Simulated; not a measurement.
**Worked sum: energy of the reaction between neutral defects in NaCl (rock salt, Fm-3m)**

We look at the energy of the reaction between neutral defects in NaCl (rock salt, Fm-3m). Reaction: cell B → cell A + 1/2 Cl2 (gas). The sign is products less reactants.

A: a supercell of 64 sites of NaCl (rock salt, Fm-3m) with two empty Cl sites amid 6 Na; the closest two of these centres are 4.0 Å apart; spin state with PBE: run without spin.

B: a supercell of 64 sites of NaCl (rock salt, Fm-3m) with one empty Cl site amid 6 Na; an odd number of electrons; spin state with PBE: net moment 1.0 μB a cell.

Method: PAW, neutral cells at 0 K with nuclei at rest, on structures from PBE. The program runs with its default PAW set. Other levels take these structures. The lattices are those relaxed with PBE, so at other levels the solids can be strained, which adds to the spread. Larger cells are relaxed from a start prepared with the learned potential CHGNet till forces fall under 0.03 eV/Å, which some starts already meet. A dispersion term (D3(BJ), or D4 for r2SCAN) was computed beside these levels and is taken off wherever the name lacks it. Spin states are those reached from the starting moments, not proven ground states. Cell A has symmetry Cmmm within 0.02 Å and got no random move, so less symmetric positions, which may lie lower, weren't tried. Cell B has symmetry Pm-3m within 0.02 Å and got no random move, so less symmetric positions, which may lie lower, weren't tried.

Total energies of the cells in eV, at zero smearing width. They compare only within one column; the weights balance every element.

```
cell            atoms  weight        r2SCAN     r2SCAN+D4
--------------  -----  ------  ------------  ------------
A: NaCl:2 V_Cl     62      +1  -80265.33669  -80267.57185
B: NaCl:V_Cl       63      −1  -81353.75509  -81356.09970
Cl2 (gas)           2    +1/2   -2167.03331   -2167.03969
```

r2SCAN: (-80265.33669) − (-81353.75509) + 1/2 × (-2167.03331) = 4.902 eV.

r2SCAN+D4: (-80267.57185) − (-81356.09970) + 1/2 × (-2167.03969) = 5.008 eV.

What follows from the r2SCAN value: Per mole of the reaction as written, 4.902 eV × 96.485 = 473.0 kJ.
